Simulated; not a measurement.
Given:

Host crystal: monolayer 1H MoS2, with a band gap (PBE, scalar-relativistic without spin-orbit coupling).

End structure of F on monolayer 1H MoS2, one in a 1x1 cell, started at the site 'top S':

```yaml
crystal:
  lattice:
    - [3.18465, 0.00000, 0.00000]
    - [-1.59233, 2.75799, 0.00000]
    - [0.00000, 0.00000, 22.50000]
  atoms:
    - { symbol: Mo, position: [0.33333, 0.66667, 0.50000] }
    - { symbol: S, position: [0.66667, 0.33333, 0.56810] }
    - { symbol: S, position: [0.66667, 0.33333, 0.42940] }
    - { symbol: F, position: [0.66667, 0.33333, 0.64490] }
```

Model: 4-atom slab, 6x6x1 mesh, Fermi-Dirac 0.01 eV, dipole correction, 1 atoms held, the rest relaxed; held to the start's symmetry, so lower structures may exist; spin-polarised, ending with about 0.2 μB a cell, a value that depends on the mesh; orders that need a larger cell were not tried, no spin-orbit, no U, no dispersion correction. The slab shows no gap over 0.04 eV on its mesh. At the end it is bonded to S. In PBE it is, or lies within 0.03 eV of, the lowest of the starts that converged.

A negative adsorption energy means that the adsorbate is more stable on the surface than in its reference.

Q: Give the adsorption energy against ½ F2(g) at the level the program with PBE.

A: -0.41 eV

Q: Predict the change of the step from the bottom to the top vacuum level, against the clean slab from PBE.

A: 2.09 eV
